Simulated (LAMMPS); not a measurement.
Melts of Al (fcc) with 25 % of Al sites Cu cooled to 300 K at several rates.

Method: classical MD, pair style adp, file AlCu.adp; code LAMMPS.

```tsv
cooling rate (K/s)	energy above the fcc solid solution (both relaxed, 0 K)	state	density	coordination number of Al by Cu	rough cost
1e+12	-0.025 eV/atom	glass	4.04 g/cm³ (one sample)	2.75 (counted to 3.14 Å)	50 core-minutes
1e+13	-0.011 eV/atom	glass	4.01 g/cm³ (one sample)	2.71 (counted to 3.10 Å)	6 core-minutes
1e+14	0.004 eV/atom	glass	3.99 g/cm³ (one sample)	2.71 (counted to 3.14 Å)	9 core-minutes
```

The fcc solid solution, with Cu on random Al sites, is the hypothetical starting crystal and not the stable state at this composition, which is fcc Al with Al₂Cu. A negative energy thus doesn't make the glass stable.

Costs are rough and include melting and analysis; the difference between the two fastest coolings is within timing noise.
